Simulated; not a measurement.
Defect migration in Be2C (Fm-3m): Be vacancy, charge state -2. Computed with PBE, PAW (plane waves to 420 eV).

Cell of 96 host sites held at the relaxed PBE lattice; a 2×2×2 k-point mesh shifted by half a step; Fermi-Dirac width 0.01 eV, spin-restricted; finite-size errors left in. Energies are static. The charge state is imposed; whether it is stable for some Fermi level was not computed. Forms of the defect that were not tried may lie lower.

Relaxed starting cell (atoms counted from 1):

```xyz
95
Lattice="8.6568 0.0000 0.0000 0.0000 8.6568 0.0000 0.0000 0.0000 8.6568" Properties=species:S:1:pos:R:3 pbc="T T T"
Be     1.0781     1.0787     7.5732
Be     1.0784     5.4055     3.2460
Be     1.0782     5.4073     7.5748
Be     5.4051     1.0786     3.2464
Be     5.4061     1.0789     7.5750
Be     5.4069     5.4072     3.2464
Be     5.4069     5.4075     7.5746
Be     1.0790     3.0747     3.2459
Be     1.0781     3.2375     7.5748
Be     1.0789     7.7349     3.2466
Be     1.0781     7.5768     7.5757
Be     5.4077     3.2377     3.2459
Be     5.4066     3.2406     7.5744
Be     5.4074     7.5765     3.2466
Be     5.4067     7.5747     7.5750
C     -0.0067    -0.0059     0.0021
C     -0.0599    -0.0591     4.3840
C     -0.0084     4.3369    -0.0114
C     -0.0068     4.3232     4.3314
C      4.3360    -0.0079    -0.0114
C      4.3225    -0.0061     4.3311
C      4.3277     4.3284    -0.0031
C      4.3361     4.3367     4.3331
Be     1.0527     3.2344     1.0909
Be     1.1028     3.2337     5.4019
Be     1.1033     7.5809     1.0917
Be     1.0530     7.5800     5.4027
Be     5.3965     3.2434     1.0815
Be     5.4167     3.2432     5.4102
Be     5.4166     7.5715     1.0825
Be     5.3968     7.5712     5.4109
Be     1.0784     1.0788     1.2470
Be     1.0788     1.0779     5.2416
Be     1.0782     5.4078     1.0873
Be     1.0781     5.4069     5.4049
Be     5.4070     1.0791     1.0876
Be     5.4066     1.0789     5.4053
Be     5.4068     5.4075     1.0851
Be     5.4065     5.4073     5.4078
C     -0.0600     2.2164     2.1083
C     -0.0066     2.1641     6.4905
C     -0.0064     6.4915     2.1616
C     -0.0084     6.4778     6.5046
C      4.3225     2.1637     2.1615
C      4.3358     2.1658     6.5040
C      4.3362     6.4778     2.1595
C      4.3277     6.4865     6.4957
Be     3.2331     1.0541     1.0910
Be     3.2331     1.1038     5.4019
Be     3.2425     5.3972     1.0819
Be     3.2426     5.4175     5.4106
Be     7.5807     1.1033     1.0913
Be     7.5806     1.0542     5.4017
Be     7.5706     5.4171     1.0825
Be     7.5703     5.3976     5.4112
Be     3.2332     3.2343     1.0908
Be     3.2535     3.2544     5.4213
Be     3.2535     7.5604     1.0708
Be     3.2334     7.5805     5.4015
Be     7.5597     3.2539     1.0714
Be     7.5795     3.2345     5.4017
Be     7.5796     7.5797     1.0905
Be     7.5603     7.5610     5.4211
C      2.2160    -0.0589     2.1087
C      2.1631    -0.0062     6.4905
C      2.1631     4.3228     2.1614
C      2.1652     4.3367     6.5041
C      6.4909    -0.0059     2.1616
C      6.4770    -0.0076     6.5044
C      6.4771     4.3370     2.1596
C      6.4855     4.3283     6.4957
Be     3.2343     3.2336     3.2706
Be     3.2426     3.2432     7.5847
Be     3.2336     7.5796     3.2211
Be     3.2428     7.5712     7.5643
Be     7.5812     3.2344     3.2217
Be     7.5704     3.2438     7.5647
Be     7.5810     7.5809     3.2710
Be     7.5704     7.5714     7.5847
Be     3.0771     1.0786     3.2465
Be     3.2364     1.0788     7.5747
Be     3.2370     5.4067     3.2465
Be     3.2397     5.4075     7.5748
Be     7.7322     1.0787     3.2461
Be     7.5761     1.0797     7.5746
Be     7.5761     5.4075     3.2470
Be     7.5743     5.4075     7.5751
C      2.1629     2.1636     0.0020
C      2.2165     2.2164     4.3841
C      2.1653     6.4778    -0.0116
C      2.1628     6.4913     4.3310
C      6.4771     2.1659    -0.0115
C      6.4908     2.1634     4.3308
C      6.4856     6.4865    -0.0029
C      6.4772     6.4780     4.3332
```
Cell charge -2.

End state 1 differs by these moves (Å; atoms that move under 0.08 Å are left out):

```csv
atom,element,Δx,Δy,Δz
1,Be,0.00,0.00,-0.16
8,Be,0.02,0.16,0.01
10,Be,-0.02,-0.15,0.01
17,C,0.00,0.00,-0.11
25,Be,-0.02,-0.15,0.01
27,Be,0.03,0.16,0.01
32,Be,0.00,0.00,-0.16
33,Be,0.00,0.00,-1.83
40,C,0.05,-0.05,0.06
41,C,-0.05,0.05,0.06
49,Be,-0.16,-0.02,0.01
53,Be,0.16,0.03,0.01
64,C,-0.05,0.05,0.06
65,C,0.05,-0.05,0.06
80,Be,0.16,0.03,0.01
84,Be,-0.15,-0.02,0.01
89,C,0.00,0.00,-0.11
```

Task: What is the computed forward and backward barriers to end state 1 (PBE, PAW)?

Result: forward 0.65 eV, backward 0.65 eV; at the saddle point atom 33 has neighbours 2 C at 1.66 Å. The saddle point's order was not checked, and it lies on a symmetry element of the cell, where a band can be held.
